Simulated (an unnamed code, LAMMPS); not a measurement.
# Si sphere of 159 atoms, radius 0.95 nm, coherent in Ge, 6x6x6 cubic cells at the host's lattice parameter

Cell 34.56 × 34.56 × 34.56 Å, Si159Ge1569, 1728 atoms. Prepared with Tersoff's 1989 multicomponent potential (SiCGe.tersoff) (LAMMPS): minimisation of the atoms in this fixed cell, which is too large for the classical potential: its minimum is under a tension of 4.4 GPa, against 0.9 GPa for the final structure in DFT. 

That structure was relaxed on with PBE, support functions at accuracy medium on the grid of 370 eV run with the unnamed code. Basis: localised support functions (accuracy medium) on a full density matrix. k-points: zone centre alone; occupations: Fermi-Dirac, 0.010 eV; spin polarisation not allowed. Scalar-relativistic, no spin-orbit coupling.

What does DFT change in the classical structure?

The energy falls by 0.9 meV an atom over 3 steps; atoms move by 0.028 Å root mean square, 0.07 Å at most.
```tsv
quantity	classical minimum	after DFT steps
4-fold atoms (%)	100.0	100.0
spread of bond angles (°)	0.7	1.0
```
